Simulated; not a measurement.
System: cubic perovskite CsPbBr₃ (cubic high-temperature phase). Method: G0W0@PBEsol (unnamed code hard PAW, contour deformation).

The cell has the measured lattice parameters. Conventional cell: a = 5.8740 Å, b = 5.8740 Å, c = 5.8740 Å, α = 90.00°, β = 90.00°, γ = 90.00°.

The quasiparticle gap at Γ at a fixed k mesh 2×2×2:

```csv
response cutoff,value (eV)
"105 eV, 910 empty bands",5.954
"140 eV, 1401 empty bands",6.025
"175 eV, 1957 empty bands",6.060
"210 eV, 2573 empty bands",6.083
```

**Question.** Taking the value to converge with the response cutoff E as E^(−3/2), extrapolate from the last two rows.

**Answer.** With y = y∞ + c/w and weights w = 2315 and 3043 for the last two rows, y∞ = (w2 y2 − w1 y1)/(w2 − w1) = (3043 × 6.083 − 2315 × 6.060)/728 = 6.156 eV, which lies 0.073 beyond the last row. Successive pairs of rows give 6.156, 6.148, 6.156. The limit also hangs on the law assumed, so its last digits aren't firm.

The other settings are not extrapolated, so this is the limit in one setting alone.

The smallest gap on this mesh lies away from Γ, at R: 2.48 eV at the 210 eV response cutoff, and still rising with the cutoff.

Spin–orbit coupling is not included; with these elements it can move the gap by several tenths of an eV or more.

Note: filled d or f shells below the valence bands can shift G0W0 gaps through exchange with them, which wasn't tested here.
